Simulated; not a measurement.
Base system: InSe in the beta-GaS type structure (space group P6_3/mmc, No. 194; a = 3.9529 Å, c = 16.3090 Å; layered, stacked along the Cartesian z axis).

Calculations: PBEsol-D3(BJ) (PAW, no spin-orbit coupling), earlier PAW set.

For the base:

| Item | Result |
|---|---|
| Density | 5.83 g/cm³ |
| Shortest interatomic distance | 2.624 Å |

The change: the four-atom Se–In–In–Se layers are replaced by two-atom Se–In layers, without In–In bonds (two layers a cell, second turned by 180° and shifted by a/√3 the other way, start P6_3mc; a/√3 is a third of the long diagonal of a hexagonal layer's cell, and shifts in brackets are in units of the in-plane vectors) and relaxed. This hypothetical cell doesn't stay layered: it relaxes to a metallic anti-NiAs-type structure (P6_3/mmc; Se on the Ni site, In on the As site), in which each atom has six neighbours of the other element.

Starting cell:

```yaml
crystal:
  lattice:
    - [-1.97647, -3.42335, 0.00000]
    - [-1.97647, 3.42335, 0.00000]
    - [0.00000, 0.00000, -8.22141]
  atoms:
    - { symbol: Se, position: [0.33333, 0.66667, 0.00000] }
    - { symbol: In, position: [0.66667, 0.33333, 0.84262] }
    - { symbol: Se, position: [0.33333, 0.66667, 0.50000] }
    - { symbol: In, position: [0.00000, 0.00000, 0.34262] }
```

Q: How does this affect the energy relative to the base?

A: The energy grows by 0.04 eV/atom (to 0.01 eV only: unlike meshes or grids).

Q: How does this affect the density?

A: The density rises by 1.10 g/cm³ (5.83 g/cm³ → 6.93 g/cm³).

Q: Estimate the effect on the shortest interatomic distance.

A: The shortest interatomic distance increases by 0.241 Å (2.624 Å → 2.865 Å).

No phonon test of stability was made. All final runs are without spin polarisation.
